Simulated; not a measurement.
SiC (I-4m2), the program with PBEsol with spin-orbit coupling, rigid bands: Condition of this run: biaxial stress xx = yy = 2 GPa (compression positive) (the target of the relaxation). band gap 1.19 eV, N_c = 9.94e18 cm⁻³ and N_v = 9.03e19 cm⁻³ at 300 K, conductivity masses along z (a = (0.00, 2.17, 2.19) Å; b = (2.17, 0.00, 2.19) Å; c = (2.17, 2.17, 0.00) Å) of 0.237 mₑ (electrons) and 0.743 mₑ (holes). Take k_BT = 0.02585 eV.

Problem. A film of it is 2 nm thick, with its normal along the direction named. Estimate the confinement energies in an infinite well.

Solution. ħ²π²/(2m t²) = 0.376 eV·nm²/(m/mₑ × t²) gives 397 meV for electrons and 127 meV for holes, so the gap would widen to about 1.71 eV. Finite barriers and nonparabolic bands lower this, and with several valleys or bands the heaviest mass along the normal sets the lowest level, not this average.

Problem. What built-in voltage has an abrupt junction with N_A = 1e17 and N_D = 1e18 cm⁻³, all dopants ionised?

Solution. V_bi = E_g/e − (k_BT/e) ln(N_c N_v/(N_A N_D)) = 1.19 − 0.02585 × 9.10 = 0.95 V. It follows the computed gap one for one.

Problem. What thermal injection velocity √(2k_BT/πm) limits a ballistic channel along the direction named?

Solution. 1.11e7 cm/s for electrons and 6.24e6 cm/s for holes, a ratio of √(m_h/m_e) = 1.77, for dilute carriers.

Rigid, parabolic bands with the computed gap; masses take one relaxation time for all states.
